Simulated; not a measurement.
**Worked example: self-consistent single point of Ga₂O₃ (P1, 10 atoms in the cell) in the unnamed code**

Method of the run: LDA (PW92), PAW files made with PBE (plane waves; the unnamed code).

The input file:

Unnamed-code input:
```yaml
crystal:
  lattice:
    - [2.498700, 1.442625, 4.483550]
    - [-2.498700, 1.442625, 4.483550]
    - [0.000000, -2.885250, 4.483550]
  atoms:
    - { symbol: Ga, position: [0.853304, 0.857836, 0.824095] }
    - { symbol: Ga, position: [0.162443, 0.149847, 0.125594] }
    - { symbol: Ga, position: [0.658473, 0.643290, 0.650853] }
    - { symbol: Ga, position: [0.338027, 0.353868, 0.363030] }
    - { symbol: O, position: [0.764146, 0.425490, 0.071775] }
    - { symbol: O, position: [0.253747, 0.529535, 0.960470] }
    - { symbol: O, position: [0.035487, 0.780784, 0.459115] }
    - { symbol: O, position: [0.939823, 0.270549, 0.541744] }
    - { symbol: O, position: [0.463482, 0.035748, 0.739380] }
    - { symbol: O, position: [0.531069, 0.953055, 0.263943] }
basis:
  ecutwfc: 30.9 Ry
kpoints:
  mp_grid: { grid: [4, 4, 4] }
hamiltonian:
  xc: lda
  pseudopotentials: { paw: { folder: ./paw }, kind: paw }
scf:
  occupations: { method: fermi_dirac, width: 0.0007 Ry }
output:
  forces: true
  eigenvalues: true
  stress: true
```

Output (repeated stretches shortened):

```
WARN dft: RAYON_NUM_THREADS=1 ignored (pool sized by the plan → 1); use --threads N
Pseudopotentials: kind: paw
Pseudopotential: Ga, paw, valence charge 13
Pseudopotential: O, paw, valence charge 6
Crystal: 10 atoms, lattice volume = 96.971 Å³
Basis set: ecut = 420.4159175005146 eV, 1899 PW (Γ)
Bands: 54, of which v1, the nominal top of the filled ones, is band 44 counted from 1 (43 counted from 0)
Symmetry: 1 space group operations
Space group: P1 (ITA 1), of the structure as read, at distance tolerance 4.6e-5 Å
k-points: 36 of 64 (time reversal used)
PAW frozen core: Ga, regenerated for the run's functional, and the local potential with it
PAW frozen core: O, regenerated for the run's functional, and the local potential with it
Initial density: superposition of atomic densities (chi_scale 0.1, normalization cell, long waves kept (reshape's long-wave potential 0.02 eV rms))
Initial wavefunctions: pseudopotential atomic-orbital guess
Eigensolver: davidson
Functional: x = slater, c = lda
SCF iter   1: F=—  HF=-18164.996171 eV  |F-HF|=—  |Δ(HF+E_count)|=         —  Δρ=1.19e-1  dr2=5.92e0  ethr=3.10e-3  ⟨swp⟩=5.9  Hψ=6771  notcnv=0
all-band conjugate gradients solve this SCF's bands
preconditioner: auto → Resta (q_TF=auto, 2.685 Å⁻¹)
SCF iter   2: F=—  HF=-18163.462306 eV  |F-HF|=—  |Δ(HF+E_count)|=    1.53e0  Δρ=5.35e-2  dr2=1.29e0  ethr=3.10e-3  ⟨swp⟩=2.0  Hψ=3822  notcnv=0  defer=174
SCF iter   3: F=—  HF=-18162.894045 eV  |F-HF|=—  |Δ(HF+E_count)|=   5.68e-1  Δρ=1.52e-2  dr2=1.57e-1  ethr=1.46e-3  ⟨swp⟩=2.0  Hψ=3321  notcnv=0  defer=174
SCF iter   4: F=—  HF=-18162.797299 eV  |F-HF|=—  |Δ(HF+E_count)|=   9.67e-2  Δρ=4.29e-3  dr2=1.37e-2  ethr=1.78e-4  ⟨swp⟩=2.4  Hψ=3351  notcnv=0  defer=174
SCF iter   5: F=—  HF=-18162.806319 eV  |F-HF|=—  |Δ(HF+E_count)|=   9.02e-3  Δρ=1.24e-3  dr2=1.69e-3  ethr=1.56e-5  ⟨swp⟩=2.2  Hψ=3394  notcnv=0  defer=174
SCF iter   6: F=—  HF=-18162.806017 eV  |F-HF|=—  |Δ(HF+E_count)|=   3.01e-4  Δρ=2.59e-4  dr2=6.84e-5  ethr=1.93e-6  ⟨swp⟩=2.0  Hψ=3324  notcnv=0  defer=174
SCF iter   7: F=—  HF=-18162.806050 eV  |F-HF|=—  |Δ(HF+E_count)|=   3.27e-5  Δρ=1.37e-4  dr2=1.21e-5  ethr=7.77e-8  ⟨swp⟩=2.0  Hψ=3348  notcnv=0  defer=174
SCF iter   8: F=—  HF=-18162.806041 eV  |F-HF|=—  |Δ(HF+E_count)|=   9.07e-6  Δρ=4.76e-5  dr2=1.86e-6  ethr=1.38e-8  ⟨swp⟩=2.0  Hψ=3297  notcnv=0  defer=174
SCF iter   9: F=—  HF=-18162.806040 eV  |F-HF|=—  |Δ(HF+E_count)|=   9.67e-7  Δρ=1.44e-5  dr2=2.11e-7  ethr=2.11e-9  ⟨swp⟩=2.0  Hψ=3050  notcnv=0  defer=174
SCF iter  10: F=-18162.806040 eV  HF=-18162.806040 eV  |F-HF|=1.87e-9  |Δ(HF+E_count)|=   2.31e-8  Δρ=4.25e-6  dr2=1.30e-8  ethr=1.14e-10  ⟨swp⟩=10.7  Hψ=8915  notcnv=0
SCF 1 converged in 10 iterations: F = -18162.806040 eV  dr2 = 1.30e-8
SCF converged after 10 iterations
Free energy (F): -18162.806040 eV
Harris-Foulkes:  -18162.806040 eV  (|F-HF|=1.87e-9)
Internal energy: -18162.806040 eV  (E = F + TS)
E sigma→0 (E₀):  -18162.806040 eV
Fermi energy:    10.136139 eV
--- Per-component energies (eV) ---
  E_band       = -36.132293
  E_kinetic    = 1463.623684
  E_local      = -6602.149024  (includes V_loc(G=0)·N_el)
  E_nonlocal   = -12.736510
  E_hartree    = 3929.418957
  E_xc         = -670.934122
  E_vxc        = -765.413954  (∫ρ·V_xc dr)
  E_paw        = -8614.216758  (= ΣΔE_a)
  E_vpaw       = -1978.296401  (= ΣTr[D̂ρ^β])
  E_aug_tail   = 0.003945  (compensation charges beyond the density's cutoff)
  E_ewald      = -7663.311667
  E_core_change = 7.495454  (= ΣΔE_core)
  E_smearing   = -0.000000  (= −TS)
  E_closure    = 0.000000  (closes the sum)
  Σ components = -18162.806040   (vs F -18162.806040, Δ=0.00e0)
--- Forces (eV/Å), atoms counted from 1 ---
  atom   1  Ga    -0.14340830    -1.91869271     3.51702333
  atom   2  Ga     0.19452326    -0.50963625     0.14170697
  atom   3  Ga    -0.61489074    -0.44964363    -1.98619781
  atom   4  Ga     0.61131383     0.81424113     0.15135856
  atom   5  O     -1.56970630     0.58067765    -0.94715300
  atom   6  O     -0.98375626     1.48567032     0.71570502
  atom   7  O      2.57046629     1.29058862    -2.21911505
  atom   8  O      0.26606724    -1.04711277     0.49145653
  atom   9  O     -1.51373326    -0.89381118     0.36210306
  atom  10  O      1.18312280     0.64772416    -0.22688395
  max |Σ_I F_I| component: 5.32e-6 eV/Å
--- Stress (GPa, compression-positive) ---
       -1.880836       2.490351      -1.057307
        2.490352      -3.061447      -1.772066
       -1.057307      -1.772066       1.878893
  P = ⅓ Tr σ = -1.0211 GPa (-10.211 kbar)
  The stress holds the Pulay correction. Without it, at fixed plane waves, as pw.x and ABINIT print it: P = -1.6684 GPa
--- Band table (eV; the first three rows and the last of 36) ---
  k-point 0: bands = ["-10.3626", "-8.6334", "-8.4437", "-7.8823", "-7.8439", "-7.4775", "-4.1666", "-4.1247", "-4.0781", "-4.0479", "-4.0263", "-3.9560", "-3.9203", "-3.8977", "-3.8701", "-3.8574", "-3.7853", "-3.7736", "-3.7177", "-3.6777", [...]
  k-point 1: bands = ["-10.1139", "-8.7308", "-8.5285", "-8.0205", "-7.8373", "-7.5396", "-4.1399", "-4.1214", "-4.0666", "-4.0377", "-4.0074", "-3.9643", "-3.9152", "-3.9035", "-3.8813", "-3.8492", "-3.7787", "-3.7511", "-3.6971", "-3.6662", [...]
  k-point 2: bands = ["-9.6990", "-9.0480", "-8.5993", "-8.1204", "-7.8398", "-7.5958", "-4.1277", "-4.1192", "-4.0366", "-4.0295", "-3.9969", "-3.9557", "-3.9409", "-3.9056", "-3.8840", "-3.8116", "-3.7667", "-3.7241", "-3.7163", "-3.6744", [...]
  k-point 35: bands = ["-9.7954", "-9.0898", "-8.5940", "-8.0269", "-7.8822", "-7.5315", "-4.1581", "-4.0802", "-4.0584", "-4.0388", "-4.0223", "-4.0091", "-3.9474", "-3.9338", "-3.9221", "-3.9043", "-3.7352", "-3.7065", "-3.6748", "-3.6327", [...]
```

The run converged in 10 iterations.

The starting cell comes from a database of computed structures (which also holds hypothetical and non-ambient phases and stackings), without a prior relaxation at this level. Its atoms were displaced at random from the sites of space group no. 167. Forces in this geometry exceed 1 eV/Å. The unnamed code's pressure includes its estimate of the finite-basis (Pulay) stress. Without the estimate this run gives -1.67 GPa.
